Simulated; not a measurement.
Base system: SnClF (space group Pnma, No. 62).

```yaml
crystal:
  lattice:
    - [6.13854, 0.00000, 0.00000]
    - [0.00000, 4.28718, 0.00000]
    - [0.00000, 0.00000, 10.00819]
  atoms:
    - { symbol: Sn, position: [0.78185, 0.75000, 0.91273] }
    - { symbol: Sn, position: [0.21815, 0.25000, 0.08727] }
    - { symbol: Sn, position: [0.71815, 0.25000, 0.41273] }
    - { symbol: Sn, position: [0.28185, 0.75000, 0.58727] }
    - { symbol: Cl, position: [0.59308, 0.75000, 0.14063] }
    - { symbol: Cl, position: [0.40692, 0.25000, 0.85937] }
    - { symbol: Cl, position: [0.90692, 0.25000, 0.64063] }
    - { symbol: Cl, position: [0.09308, 0.75000, 0.35937] }
    - { symbol: F, position: [0.60652, 0.75000, 0.48152] }
    - { symbol: F, position: [0.39348, 0.25000, 0.51848] }
    - { symbol: F, position: [0.89348, 0.25000, 0.98152] }
    - { symbol: F, position: [0.10652, 0.75000, 0.01848] }
```

Cartesian axes are those of the cell as printed.

Method: DFT with PBEsol, PAW potentials and a 420 eV plane-wave cutoff, without spin-orbit coupling, earlier PAW set.

For the base:

The band gap is 3.17 eV.

The change: the cell is stretched by 2.80 % along y with no lateral relaxation; the atoms relax in the strained cell.

**Question.** Predict the new band gap.

**Answer.** The band gap increases by 0.055 eV to 3.22 eV.

**Question.** What does the calculation give for the stress after the change?

**Answer.** The stress (xx, yy, zz, yz, xz, xy; compression positive) comes out as (-0.38, -1.57, -0.06, 0.00, 0.00, 0.00) GPa.

**Question.** How does this affect the largest internal atomic displacement?

**Answer.** The largest internal atomic displacement is 0.032 Å.

**Question.** How does this affect the energy relative to the base?

**Answer.** The energy goes up by 3.1 meV/atom.

Whether these cells are dynamically stable was not tested.
